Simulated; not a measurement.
An input (Kohn–Sham DFT with the PBE functional, run with PAW and 420 eV plane waves, without spin-orbit coupling):

Input:
```yaml
crystal:
  lattice:
    - [-2.688185223, 2.7092645275, 5.2589890544]
    - [2.7303438319, -2.7092645275, 5.2806631706]
    - [2.688185223, 2.7092645275, -5.2589890544]
  atoms:
    - { symbol: Zn, position: [0, 0, 0] }
    - { symbol: Zn, position: [0.75, 0.25, 0.5] }
    - { symbol: Si, position: [0.5, 0.5, 0] }
    - { symbol: Si, position: [0.25, 0.75, 0.5] }
    - { symbol: P, position: [0.875, 0.8576819657, 0.4826819657] }
    - { symbol: P, position: [0.1423180343, 0.625, 0.0173180343] }
    - { symbol: P, position: [0.375, 0.3923180343, 0.5173180343] }
    - { symbol: P, position: [0.6076819657, 0.125, 0.9826819657] }
basis: { ecutwfc: 420, ecutrho_ratio: 4, xc_grid: 2, fft_grid_basis: typed }
kpoints: { mp_grid: { grid: [9, 9, 9] } }
hamiltonian:
  xc: pbe
  dispersion: none
  pseudopotentials: { kind: paw }
scf: { occupations: { method: fermi_dirac, width: 0.05 }, convergence: { dr2_threshold: 0.0000000008 } }
relax: { f_tol: 0.005, max_steps: 50 }
output: { forces: true, stress: true }
checkpoint: { write: state.ck, write_every: 1000 }
```

Question: Which symmetry and how many k-points will the program report, and about how many plane waves at Γ?

Answer: Space group C2 (ITA 5) with 2 operations, k-points 205 of 729, and 3001 plane waves at Γ.

The cells carry an imposed strain or load. Stability against distortions was not tested. The cell was made from ZnSiP2 in the chalcopyrite structure (space group I-42d, No. 122) by this change: tensor shear ε_xz = +0.40 %.
